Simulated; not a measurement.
A self-consistent single point of Ga2O3 (P1, 10 atoms in the cell) with the unnamed code.

Level of theory: PBE0, PAW files made with PBE (plane waves; the unnamed code).

```xyz
10
Lattice="2.4987 1.4426 4.4836 -2.4987 1.4426 4.4836 0.0000 -2.8853 4.4836" Properties=species:S:1:pos:R:3 pbc="T T T"
Ga    -0.0069     0.0197    11.5074
Ga    -0.0105    -0.0099     1.9424
Ga    -0.0039    -0.0029     8.6238
Ga     0.0071     0.0105     4.7893
O      0.7458     1.5902     5.6065
O     -0.7721    -1.5700     7.8787
O     -1.7299    -0.1442     5.6231
O      1.7398     0.1385     7.8435
O      0.9887    -1.4625     5.6099
O     -0.9582     1.4306     7.8287
```

Reference input (self-consistent single point, DFT, PBE0, plane waves, PAW files made with PBE): basis.ecutwfc = 420 eV; kpoints.mp_grid.grid = 3 3 3; hamiltonian.xc = pbe0; hamiltonian.pseudopotentials = {kind: paw} (the program's default PAW files); scf.occupations.method = fixed. This run's input differs from it in these lines:

Unnamed-code input:
```diff
@@ -20,3 +20,3 @@
 kpoints:
-  mp_grid: { grid: [3, 3, 3] }
+  mp_grid: { grid: [4, 4, 4] }
 hamiltonian:
```

Output, abridged:

```
   [... inner SCF lines left out ...]
SCF 1 stopped early in 5 iterations: F = -18539.747211 eV  dr2 = 7.71e-4
Functional: x = 0.75 pbe(κ = 0.804, μ = 0.2195149727645171) + 0.25 exact, c = pbe(β = 0.06672455060314922)
Exchange kernel: α = 0.2500, full range, Wigner–Seitz truncation, v(0) = 11700.2745 eV·Å³, q-mesh 4×4×4, nearest image of the exchange supercell L = 19.99 Å, …
SCF 2 stopped early in 7 iterations: F = -18541.805460 eV  dr2 = 1.24e-5
hybrid outer 1: dexx = +6.372e-2 eV, tail = 2.79e-4 eV
   [... lines left out ...]
hybrid outer 2: dexx = +5.007e-6 eV, tail = 1.34e-7 eV, Δε = 3.23e-3 eV (about 8.94e-5 eV left of the loop's levels), ΔF = 3.84e-3 eV/Å (tail 9.43e-4)
Exchange kernel: α = 0.2500, full range, Wigner–Seitz truncation, v(0) = 11700.2745 eV·Å³, q-mesh 4×4×4, nearest image of the exchange supercell L = 19.99 Å, …
SCF 4 converged in 2 iterations: F = -18541.803906 eV  dr2 = 9.27e-10
hybrid outer 3: dexx = +4.893e-9 eV, tail = 2.06e-9 eV, Δε = 1.00e-4 eV (about 1.41e-5 eV left of the loop's levels), ΔF = 5.96e-5 eV/Å (tail 6.26e-5)
solve of the band table under the exchange operator …
hybrid SCF converged: 3 outer / 15 inner (+5 warm-up), last move |dexx| = 4.89e-9 eV, tail = 2.06e-9 eV
Stability not checked (fock_operator)
Free energy (F): -18541.803906 eV
Frozen-core exchange: fock
Internal energy: -18541.803906 eV  (E = F + TS)
E sigma→0 (E₀):  -18541.803906 eV
Fermi energy:    7.468930 eV
--- Forces (eV/Å), atoms counted from 1 ---
   [... lines left out ...]
  atom  10  O     -0.38557869     0.25383048     0.20582646
--- Stress (GPa, compression-positive) ---
       -2.139011      -0.065980      -0.091950
       -0.065980      -0.947518       0.399657
       -0.091950       0.399657      -1.493571
  P = ⅓ Tr σ = -1.5267 GPa (-15.267 kbar)
  The stress holds the Pulay correction. Without it, at fixed plane waves, as pw.x and ABINIT print it: P = -1.9434 GPa
```

The run converged, with 20 iterations in all over 4 SCF loops. Against the reference run the free energy hardly moves (within 1 meV/atom), the pressure hardly changes (-1.55 to -1.53 GPa), the largest force moves little (0.622 to 0.621 eV/Å) and the gap on the mesh goes from 5.307 to 5.273 eV.

The starting cell comes from a database of computed structures (which also holds hypothetical and non-ambient phases and stackings), without a prior relaxation at this level. Its atoms were displaced at random from the sites of space group no. 167. The unnamed code's pressure includes its estimate of the finite-basis (Pulay) stress.

Cost on one core of a shared machine: roughly 8 min.
